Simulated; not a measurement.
Structures of equal composition on the (100) surface of rock-salt TiN: Ru on all Ti sites of the second plane; Ru on all Ti sites of the top plane. The slabs share one bottom face, and each structure is named by its start. These are constructed structures in small cells; real faces may alloy, dewet or reconstruct in larger ones, and not all known structures of the face are among them. Slabs of about 13 Å with all that they carry, Fermi-Dirac smearing of 0.1 eV. Bottom of the slabs: a bare face, its two planes held. Relaxed from the named starts with such symmetry as they have, on meshes of like density; energies extrapolated to zero smearing; no spin-orbit coupling, no U. Spin-polarised runs, if any, are marked in brackets, and their order is one that fits the cell; the others ran without spin.

Host crystal: rock-salt TiN, a metal or without a clear band gap (PBE).

Computed with PBE (plane waves to 420 eV, PAW).

Q: Order them by energy per 1x1 cell (lowest first) at the level PBE.

A: Ru on all Ti sites of the second plane (0.000 eV), Ru on all Ti sites of the top plane (0.522 eV)
